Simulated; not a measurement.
Starting geometry of a relaxation of a model of amorphous Si₁₄Sn₁₀O₃₈, as a machine-learned potential (CHGNet) left it. It is a model cell: composition and starting density were chosen by hand, and all elements were melted together.

```
CELL_PARAMETERS angstrom
     10.03109     0.00000     0.00000
      0.00000    10.03109     0.00000
      0.00000     0.00000    10.03109
ATOMIC_POSITIONS crystal
  Si 0.92175 0.27778 0.77565
  Si 0.04657 0.07456 0.95862
  Si 0.90692 0.16290 0.21935
  Si 0.68375 0.98923 0.11218
  Si 0.09451 0.87332 0.57680
  Si 0.07258 0.49372 0.95536
  Si 0.39038 0.81314 0.91346
  Si 0.35273 0.11646 0.95497
  Si 0.45689 0.15747 0.24176
  Si 0.24356 0.64867 0.43293
  Si 0.57913 0.64637 0.75442
  Si 0.08155 0.78535 0.88454
  Si 0.61800 0.69220 0.04927
  Si 0.01892 0.53333 0.25616
  Sn 0.33147 0.39936 0.73791
  Sn 0.48447 0.92230 0.44452
  Sn 0.64157 0.28156 0.95026
  Sn 0.13112 0.19862 0.47523
  Sn 0.95851 0.83071 0.28064
  Sn 0.39156 0.50341 0.18453
  Sn 0.63042 0.23111 0.58232
  Sn 0.77621 0.89168 0.66988
  Sn 0.71283 0.43343 0.30143
  Sn 0.98494 0.51703 0.57258
  O  0.22550 0.47628 0.90595
  O  0.02317 0.14239 0.10335
  O  0.66502 0.65238 0.89846
  O  0.44992 0.75027 0.77666
  O  0.06974 0.46656 0.11709
  O  0.00243 0.30821 0.63730
  O  0.01239 0.64595 0.92911
  O  0.12494 0.02801 0.59632
  O  0.00029 0.42783 0.37771
  O  0.56200 0.02887 0.21754
  O  0.96335 0.39368 0.88401
  O  0.69698 0.82606 0.09962
  O  0.81739 0.29440 0.18440
  O  0.23467 0.78206 0.93169
  O  0.67581 0.07304 0.97590
  O  0.51853 0.30958 0.24314
  O  0.01448 0.91298 0.96274
  O  0.52303 0.49574 0.73369
  O  0.41907 0.97186 0.91951
  O  0.67081 0.71163 0.63707
  O  0.35259 0.14670 0.11599
  O  0.22051 0.80122 0.49539
  O  0.19806 0.54281 0.54801
  O  0.75782 0.27499 0.74995
  O  0.94971 0.13213 0.84206
  O  0.39804 0.11185 0.38681
  O  0.38885 0.62429 0.36575
  O  0.13396 0.64566 0.30478
  O  0.60970 0.56415 0.15064
  O  0.07170 0.80052 0.72357
  O  0.43274 0.23257 0.87328
  O  0.96458 0.14056 0.36742
  O  0.81562 0.02476 0.20169
  O  0.45897 0.73867 0.04228
  O  0.64199 0.02257 0.55505
  O  0.95082 0.83816 0.49933
  O  0.88441 0.62535 0.24171
  O  0.19711 0.10769 0.90991
```

These are PBE, scalar-relativistic without spin-orbit coupling (plane waves to 420 eV, PAW) values and carry that method's errors. Sampling: the zone centre alone; Fermi-Dirac width 0.02 eV; no spin polarisation. The cell may change its volume and shape.

Bonds are counted up to Si-Si 2.60 Å, Si-Sn 2.75 Å, Si-O 1.92 Å, Sn-Sn 3.06 Å, Sn-O 2.68 Å, O-O 1.58 Å. Two cations that share two anions don't count as bonded, nor two that share one unless they lie closer than Si-Si 2.38 Å, Si-Sn 2.68 Å, Sn-Sn 2.97 Å.

Question: What does the relaxation do?

Answer: The energy falls by 25 meV/atom in 26 steps, and the largest force component goes from 0.47 to 0.024 eV/Å. The calculation finished and met its thresholds. The volume changes by +2.7 %, to 1036.2 Å³ (the energy change holds a step of up to some meV/atom where a fresh plane-wave basis is taken at the new cell). Stress components of up to 0.1 GPa stay. Mean coordination at one set of cut-offs (metal atoms count anions alone where O, N, F or Cl are present): Si 4.00 to 4.00, Sn 3.10 to 3.00, O 2.29 to 2.26.

Question: Which 12 atoms move most, and how (Å, apart from the cell's own change and a common shift)?

Answer: 
```csv
atom,dx,dy,dz
Sn21,1.10,-0.28,-0.43
O56,-0.62,0.14,0.15
O48,0.42,-0.42,-0.09
O62,0.16,0.28,0.50
O49,0.51,0.10,0.08
O50,0.24,0.07,0.45
O45,0.10,-0.04,0.46
O59,0.39,-0.24,-0.04
O32,-0.25,0.09,-0.37
Sn18,-0.26,0.06,-0.35
O55,0.07,0.11,0.41
O41,0.37,0.11,0.17
```
